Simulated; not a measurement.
## zincblende GaP (F-43m) under biaxial stress in the (111) plane: levels of theory

GaP is modelled in the cubic space group F-43m (No. 216), the zinc blende structure, Pearson symbol cF8. Conventional cell: a = b = c = 5.438 Å, α = β = γ = 90.00°. Ga on 4a has 4 P at 2.355 Å (tetrahedral). P on 4d sees 4 Ga at 2.355 Å (tetrahedral). (Neighbours: up to the widest gap in distance over summed covalent radii, below 1.35, at either atom; cation-cation and far metal-metal contacts left out.)
(The calculation used a cell of 2 atoms; values per cell refer to that cell.)

One set of cells (cell and atoms relaxed with PBEsol, then loaded; compression positive), bands by the program at 2 levels. SOC is spin-orbit coupling.

```tsv
Level	gap at -5.60 GPa (eV)	gap unloaded (eV)	gap at 4.20 GPa (eV)
PBE+SOC	0.930	1.555	1.358
r2SCAN+SOC	1.245	1.806	1.605
```

Task: Compare the spread of the gaps with that of the shifts.

Result: Changes against zero load: PBE+SOC -0.625 and -0.197 eV; r2SCAN+SOC -0.561 and -0.201 eV. The unloaded gaps spread over 0.251 eV and the shifts over 0.064 eV, so the levels agree better on the shift. Adding the shifts of PBE+SOC to the unloaded gap of r2SCAN+SOC gives 1.181 and 1.609 eV, against 1.245 and 1.605 eV computed.

 Gaps are resolved to about 0.01 eV; the mean electron masses of the levels agree within half at each load. Every relaxation keeps the zincblende phase, so a transition, a distortion that breaks the symmetry or fracture can't show.
